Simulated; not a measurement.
Starting geometry of a relaxation of a model of amorphous Sn16Ta8O36, as a machine-learned potential (CHGNet) left it. It is a model cell: composition and starting density were chosen by hand, and all elements were melted together.

```yaml
crystal:
  lattice:
    - [9.81001, 0.00000, 0.00000]
    - [0.00000, 9.81001, 0.00000]
    - [0.00000, 0.00000, 9.81001]
  atoms:
    - { symbol: Sn, position: [0.08705, 0.92974, 0.23275] }
    - { symbol: Sn, position: [0.08337, 0.86177, 0.87379] }
    - { symbol: Sn, position: [0.39860, 0.30784, 0.35588] }
    - { symbol: Sn, position: [0.74461, 0.25897, 0.32166] }
    - { symbol: Sn, position: [0.22996, 0.57567, 0.16945] }
    - { symbol: Sn, position: [0.58494, 0.60330, 0.45639] }
    - { symbol: Sn, position: [0.25614, 0.79503, 0.50558] }
    - { symbol: Sn, position: [0.26870, 0.56012, 0.72416] }
    - { symbol: Sn, position: [0.78043, 0.08972, 0.94452] }
    - { symbol: Sn, position: [0.44262, 0.96187, 0.15789] }
    - { symbol: Sn, position: [0.58035, 0.31041, 0.67779] }
    - { symbol: Sn, position: [0.45476, 0.91024, 0.81941] }
    - { symbol: Sn, position: [0.76164, 0.65626, 0.79265] }
    - { symbol: Sn, position: [0.08298, 0.24447, 0.43166] }
    - { symbol: Sn, position: [0.96897, 0.60650, 0.47799] }
    - { symbol: Sn, position: [0.50689, 0.27919, 0.01436] }
    - { symbol: Ta, position: [0.11039, 0.21490, 0.04620] }
    - { symbol: Ta, position: [0.88578, 0.46035, 0.09074] }
    - { symbol: Ta, position: [0.92927, 0.35872, 0.72763] }
    - { symbol: Ta, position: [0.26802, 0.18547, 0.75684] }
    - { symbol: Ta, position: [0.91411, 0.98526, 0.59375] }
    - { symbol: Ta, position: [0.76335, 0.78029, 0.20809] }
    - { symbol: Ta, position: [0.53493, 0.60935, 0.04612] }
    - { symbol: Ta, position: [0.54491, 0.97499, 0.46398] }
    - { symbol: O, position: [0.36390, 0.70028, 0.02531] }
    - { symbol: O, position: [0.96732, 0.79840, 0.60353] }
    - { symbol: O, position: [0.41478, 0.45596, 0.11747] }
    - { symbol: O, position: [0.10113, 0.42240, 0.07521] }
    - { symbol: O, position: [0.73054, 0.97179, 0.54849] }
    - { symbol: O, position: [0.02199, 0.02456, 0.43239] }
    - { symbol: O, position: [0.79719, 0.70497, 0.38615] }
    - { symbol: O, position: [0.51805, 0.15960, 0.48994] }
    - { symbol: O, position: [0.87528, 0.93497, 0.19010] }
    - { symbol: O, position: [0.92673, 0.19823, 0.60396] }
    - { symbol: O, position: [0.82146, 0.48609, 0.61695] }
    - { symbol: O, position: [0.90749, 0.24827, 0.05182] }
    - { symbol: O, position: [0.76429, 0.25781, 0.80782] }
    - { symbol: O, position: [0.62880, 0.92880, 0.28920] }
    - { symbol: O, position: [0.89686, 0.49006, 0.88299] }
    - { symbol: O, position: [0.07947, 0.01895, 0.01973] }
    - { symbol: O, position: [0.46244, 0.86475, 0.60571] }
    - { symbol: O, position: [0.90015, 0.65226, 0.12783] }
    - { symbol: O, position: [0.34603, 0.60088, 0.52200] }
    - { symbol: O, position: [0.22828, 0.16982, 0.57196] }
    - { symbol: O, position: [0.88462, 0.41540, 0.28325] }
    - { symbol: O, position: [0.29320, 0.20868, 0.97439] }
    - { symbol: O, position: [0.57764, 0.66536, 0.24011] }
    - { symbol: O, position: [0.92265, 0.99349, 0.79315] }
    - { symbol: O, position: [0.08341, 0.24821, 0.82953] }
    - { symbol: O, position: [0.59434, 0.40209, 0.37217] }
    - { symbol: O, position: [0.48851, 0.17582, 0.20385] }
    - { symbol: O, position: [0.66989, 0.76656, 0.02604] }
    - { symbol: O, position: [0.37204, 0.93778, 0.36478] }
    - { symbol: O, position: [0.08522, 0.46182, 0.65609] }
    - { symbol: O, position: [0.57401, 0.57106, 0.85470] }
    - { symbol: O, position: [0.46596, 0.12650, 0.76065] }
    - { symbol: O, position: [0.24452, 0.98037, 0.78581] }
    - { symbol: O, position: [0.69218, 0.46156, 0.07777] }
    - { symbol: O, position: [0.35427, 0.36424, 0.74159] }
    - { symbol: O, position: [0.14990, 0.15917, 0.22819] }
```

The numbers are results of PBE, scalar-relativistic without spin-orbit coupling (plane waves to 420 eV, PAW), not measurements. Sampling: the zone centre alone; Fermi-Dirac width 0.02 eV; no spin polarisation. The cell may change its volume, not its shape.

Bonds are counted up to Sn-Sn 3.06 Å, Sn-Ta 3.09 Å, Sn-O 2.64 Å, Ta-Ta 3.12 Å, Ta-O 2.56 Å, O-O 1.58 Å. Two cations that share two anions don't count as bonded, nor two that share one unless they lie closer than Sn-Sn 2.97 Å, Sn-Ta 3.01 Å, Ta-Ta 3.04 Å.

Problem. What does the relaxation do?

Solution. The energy falls by 29 meV/atom in 21 steps, and the largest force component goes from 0.71 to 0.016 eV/Å. Self-consistency was reached. The volume changes by +10.7 %, to 1045.2 Å³ (the energy change holds a step of up to some meV/atom where a fresh plane-wave basis is taken at the new cell). Stress components of up to 0.9 GPa stay. Mean coordination at one set of cut-offs (metal atoms count anions alone where O, N, F or Cl are present): Sn 3.31 to 3.19, Ta 5.75 to 5.75, O 2.75 to 2.69. A later run seeded with moments lost them.

Problem. How do the atoms move (Å, apart from the cell's own change and a common shift)?

Solution. 
| atom | dx | dy | dz |
|---|---|---|---|
| Sn11 | -0.03 | 0.05 | 0.55 |
| O40 | -0.42 | 0.24 | -0.12 |
| O48 | 0.18 | 0.18 | -0.32 |
| O34 | -0.04 | 0.31 | -0.20 |
| Sn9 | 0.34 | 0.12 | -0.07 |
| Sn4 | 0.18 | 0.07 | 0.29 |
| O26 | -0.09 | 0.19 | -0.26 |
| O25 | 0.09 | -0.23 | 0.17 |
| Sn3 | 0.18 | -0.23 | 0.03 |
| Sn1 | -0.12 | 0.26 | -0.02 |
| Sn2 | -0.08 | 0.27 | -0.03 |
| Sn8 | -0.06 | -0.09 | -0.25 |
| O53 | 0.16 | -0.22 | -0.05 |
| O50 | 0.03 | -0.17 | 0.20 |
| O32 | -0.03 | -0.21 | -0.14 |
| O35 | 0.07 | 0.16 | 0.18 |
| O43 | 0.06 | 0.00 | -0.24 |
| O44 | -0.19 | -0.05 | 0.15 |
| Sn16 | -0.22 | -0.06 | 0.09 |
| Sn5 | 0.17 | -0.18 | 0.01 |
| Sn13 | 0.10 | -0.18 | 0.13 |
| O30 | -0.08 | 0.20 | -0.10 |
| O52 | -0.14 | -0.06 | 0.18 |
| Sn7 | 0.22 | 0.02 | -0.08 |
| O33 | 0.00 | -0.21 | 0.08 |
| O47 | 0.05 | -0.21 | 0.06 |
| Sn12 | -0.08 | 0.18 | -0.10 |
| O55 | 0.10 | -0.08 | 0.16 |
| Ta21 | 0.00 | 0.07 | -0.19 |
| O37 | 0.17 | -0.02 | -0.10 |
| O57 | -0.02 | 0.11 | 0.15 |
| O60 | -0.10 | 0.05 | -0.15 |
| Sn10 | 0.13 | -0.12 | 0.05 |
| Sn6 | -0.07 | -0.15 | -0.05 |
| Sn14 | 0.08 | 0.13 | 0.08 |
| Ta17 | -0.06 | 0.16 | -0.02 |
| Sn15 | -0.12 | 0.11 | 0.03 |
| O27 | 0.06 | -0.14 | 0.06 |
| O56 | -0.14 | 0.06 | 0.01 |
| O42 | -0.14 | -0.07 | -0.02 |
| Ta24 | 0.11 | -0.10 | -0.02 |
| O54 | 0.03 | -0.12 | -0.08 |
| O38 | -0.01 | -0.15 | -0.01 |
| O59 | -0.13 | 0.00 | -0.06 |
| Ta23 | 0.08 | -0.07 | 0.08 |
| O51 | -0.04 | -0.11 | -0.07 |
| O46 | -0.09 | 0.08 | 0.00 |
| O36 | -0.03 | 0.12 | 0.00 |
| O29 | 0.01 | 0.10 | -0.07 |
| Ta18 | -0.10 | -0.02 | 0.03 |
| Ta22 | -0.02 | -0.10 | 0.04 |
| O41 | 0.09 | 0.05 | -0.04 |
| Ta20 | -0.08 | 0.07 | 0.02 |
| O39 | 0.04 | -0.07 | 0.06 |
| O58 | 0.01 | -0.08 | 0.04 |
| Ta19 | 0.06 | 0.06 | -0.02 |
| O49 | -0.02 | 0.08 | -0.01 |
| O28 | -0.02 | -0.02 | 0.07 |
| O31 | -0.01 | -0.04 | -0.04 |
| O45 | -0.03 | 0.02 | -0.03 |
